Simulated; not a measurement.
Start of a relaxation of Hf-slab on MoSSe (a run towards one local minimum of the spacing) (MoSSe trigonal-prismatic (1H); with Se of the lower layer towards Hf of the upper; layers strained to one cell):

```xyz
7
Lattice="3.2171 0.0000 0.0000 -1.6086 2.7861 0.0000 0.0000 0.0000 31.6500" Properties=species:S:1:pos:R:3 pbc="T T T"
S      1.6086     0.9287     9.0000
Mo     0.0000     1.8574    10.5300
Se     1.6086     0.9287    12.2500
Hf     0.0000     0.0000    15.1500
Hf     0.0000     1.8574    17.6500
Hf     0.0000     0.0000    20.1500
Hf     0.0000     1.8574    22.6500
```

The numbers are results of PBE (plane waves to 420 eV, PAW), not measurements. No spin–orbit coupling; the runs are not spin-polarised. Its k-point mesh 15×15×1, Fermi–Dirac width 0.05 eV. A dipole correction is on.

No dispersion term is used. Held fixed: the whole cell; x and y of atoms 6, 7 are held; free forces relaxed under 0.012 eV/Å.

Task: What does it relax into, and how much energy is released?

Result: The energy falls by 0.257 eV, and the end has space group P3m1, which the start had and the run cannot lower; the largest move of an atom within the cell is 0.421 Å (Se3).

```xyz
7
Lattice="3.2171 0.0000 0.0000 -1.6086 2.7861 0.0000 0.0000 0.0000 31.6500" Properties=species:S:1:pos:R:3 pbc="T T T"
S      1.6086     0.9287     9.2649
Mo     0.0000     1.8574    10.7830
Se     1.6086     0.9287    12.6715
Hf     0.0000     0.0000    14.9445
Hf     0.0000     1.8574    17.3515
Hf     0.0000     0.0000    20.0032
Hf     0.0000     1.8574    22.3614
```
